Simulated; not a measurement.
The parent structure is Ta in the bcc (W type) structure (space group Im-3m, No. 229; a = 3.3205 Å; relaxed with 0.1 eV smearing). Axes: x, y, z lie along the cube axes.

Computed with an electronic-structure code, PBE, PAW, cutoff 420 eV, no spin-orbit coupling.

Strains are applied to the cell and any free atomic positions relax.

One change was made to it. Results:

| quantity | base | after |
|---|---|---|
| energy relative to the base (free energy F) | 0 meV/atom | +1.5 meV/atom |
| pressure (mean of the normal stresses, compression positive) | 0.0 GPa | -1.9 GPa |
| shortest interatomic distance | 2.876 Å | 2.885 Å |

**Question.** Which change produced these results?
(A) uniaxial strain ε_zz = +1.00 %
(B) uniaxial strain ε_zz = +2.00 %
(C) uniaxial strain ε_zz = −0.50 %
(D) uniaxial strain ε_zz = −2.50 %

**Answer.** A, uniaxial strain ε_zz = +1.00 %. For comparison, the pressure in the other runs: uniaxial strain ε_zz = +2.00 % gives -3.7 GPa; uniaxial strain ε_zz = −2.50 % gives 5.2 GPa; uniaxial strain ε_zz = −0.50 % gives 1.0 GPa.

No phonon test of stability was made. All final runs are without spin polarisation.
